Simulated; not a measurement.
Take PbTiO₃ (space group P4mm, No. 99; a = 3.8604 Å, c = 4.2601 Å) as the base.

The other end (x = 1) is TiHgO3 (space group P4mm, No. 99; a hypothetical phase, not in the database extracts checked): 11.91 Å³/atom, gap zero; this end may not be an ambient phase.

All numbers come from DFT with PBEsol, PAW potentials and a 420 eV plane-wave cutoff, no SOC.

Hg replaces a fraction x of Pb; each row is one arrangement (x, atoms in the cell, starting space group or random), fully relaxed.

One change was made to it. Results:

| quantity | base | after |
|---|---|---|
| band gap | 1.70 eV | 0.48 eV |
| shortest interatomic distance | 1.762 Å | 1.775 Å |

### Question
Which change produced these results?
A. x(Hg) = 0.5, 10 atoms, I4mm
B. x(Hg) = 0.5, 10 atoms, P4mm
C. x(Hg) = 0.5, 10 atoms, Amm2

### Answer
B, x(Hg) = 0.5, 10 atoms, P4mm. For comparison, the band gap in the other runs: x(Hg) = 0.5, 10 atoms, I4mm gives zero; x(Hg) = 0.5, 10 atoms, Amm2 gives 1.66 eV.

Each cell is one ordered arrangement of few atoms, which overstates ordering effects compared with a random alloy. With Hg and Pb present, leaving out spin-orbit coupling can change the band edges. Stability against distortions was not tested. No Hubbard U is applied, and correlation can decide whether such a compound is a metal. The final runs are not spin-polarised. The zero or small gap of TiHgO3 and Ti2HgPbO6 can change with the level of theory.
